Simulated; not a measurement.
Take AlN in the zinc blende structure (space group F-43m, No. 216; a = 4.4032 Å) as the base. Axes: x, y, z lie along the cube axes.

(Cell as relaxed with PBE.)

Levels (PAW): PBE (420 eV, no SOC); PBEsol (420 eV, no spin-orbit coupling).

Each level relaxes its own structure.

```tsv
base	PBE	PBEsol
volume per atom	10.67 Å³	10.49 Å³
lattice parameter a	4.403 Å	4.378 Å
band gap	3.31 eV	3.19 eV
```

The change: tensor shear ε_xy = −2.45 % (engineering shear γ = -0.0490); the atoms relax in the strained cell.

```tsv
quantity	PBE	PBEsol
shift of the gap caused by the change	-0.28 eV	?
shortest interatomic distance	1.893 Å	?
valence-band top at Γ (three highest levels, from the VBM)	0.00, -0.22, -0.40 eV	?
```

Predict the PBEsol column.


- shift of the gap caused by the change, PBEsol: -0.29 eV
- shortest interatomic distance, PBEsol: 1.883 Å
- valence-band top at Γ (three highest levels, from the VBM), PBEsol: 0.00, -0.23, -0.42 eV

PBE's shortest interatomic distance lies 0.010 Å above PBEsol's (0.5 %). Neither level is exact; PBEsol is the comparison here, not a measurement.

Gaps are read on the SCF mesh and a high-symmetry path. Stability against distortions was not tested. This is not the structure that AlN has at room temperature and ambient pressure.
